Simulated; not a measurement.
Results of r²SCAN+rVV10 (PAW) for fcc Yb.

The input as run:

Input:
```yaml
crystal:
  lattice:
    - [0.0, 2.5724920804, 2.5724920804]
    - [2.5724920804, 0.0, 2.5724920804]
    - [2.5724920804, 2.5724920804, 0.0]
  atoms:
    - { symbol: Yb, position: [0.0, 0.0, 0.0] }
basis:
  ecutwfc: 560
  ecutrho_ratio: 4
  xc_grid: 3
kpoints:
  mp_grid: { grid: [18, 18, 18] }
hamiltonian:
  xc: r2scan
  dispersion: rvv10
  pseudopotentials: { kind: paw }
scf:
  occupations: { method: fermi_dirac, width: 0.05 }
  convergence: { dr2_threshold: 0.0000000001 }
output:
  forces: false
  stress: true
  eigenvalues: true
```

The run printed, among other lines:

```
Crystal: 1 atoms, lattice volume = 34.048 Å³
Basis set: ecut = 560 eV, 965 PW (Γ), exchange–correlation on 90×90×90 points (27 copies of the dense FFT grid, shifted against one another)
Bands: 16, of which v1, the nominal top of the filled ones, is band 12 counted from 1 (11 counted from 0)
Symmetry: 48 space group operations
Space group: Fm-3m (ITA 225), of the structure as read, at distance tolerance 3.2e-5 Å
k-points: 195 of 5832
Functional: x = r2scan, c = r2scan + rvv10(b = 11.95, C = 0.0093); τ floored in thin density (d = 2e-4 eV/Å³)
SCF iter   1: F=—  HF=-13803.081044 eV  |F-HF|=—  |Δ(HF+E_count)|=         —  Δρ=3.71e-2  dr2=3.94e-1  dr2_τ=1.37e-3
SCF iter   2: F=—  HF=-13804.304015 eV  |F-HF|=—  |Δ(HF+E_count)|=    1.22e0  Δρ=2.95e-1  dr2=2.38e1  dr2_τ=3.46e-2
  ...
SCF iter  15: F=—  HF=-13803.026180 eV  |F-HF|=—  |Δ(HF+E_count)|=  7.60e-10  Δρ=2.39e-6  dr2=1.46e-9  dr2_τ=1.24e-11
SCF iter  16: F=-13803.026180 eV  HF=-13803.026180 eV  |F-HF|=3.27e-11  |Δ(HF+E_count)|=  5.09e-11  Δρ=2.79e-7  dr2=2.11e-11  dr2_τ=8.64e-13
SCF 1 converged in 16 iterations: F = -13803.026180 eV  dr2 = 2.11e-11
SCF converged after 16 iterations
Free energy (F): -13803.026180 eV
Internal energy: -13803.015766 eV  (E = F + TS)
E sigma→0 (E₀):  -13803.020973 eV
Fermi energy:    11.276143 eV
--- Stress (GPa, compression-positive) ---
        0.000116       0.000000       0.000000
        0.000000       0.000116      -0.000000
        0.000000       0.000000       0.000116
  P = ⅓ Tr σ = 0.0001 GPa (0.001 kbar)
```

The PAW data were made under PBE.

The result took about 21 core-seconds (a rough figure).

The program is a quantum-chemistry and plane-wave code.
